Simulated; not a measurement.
Consider a (001) superlattice of 1 double layers of AlAs and 5 of GaAs (both in the zinc blende type), in-plane lattice that of GaAs; the cell holds Al1As6Ga5.

The numbers are results of PBE (plane waves to 420 eV, PAW), not measurements. Scalar-relativistic, without spin–orbit coupling; PBE gaps are too small against experiment. Its k-point mesh 8×8×2, Fermi–Dirac width 0.01 eV.

### Question
Predict its period and gap.

### Answer
- period = 17.21 Å
- in-plane lattice vector = 4.064 Å
- strain of bulk AlAs held on this lattice, in plane and along the normal = +0.33 %, then -0.33 %
- PBE gap of the superlattice over the mesh and listed points off it = 0.40 eV
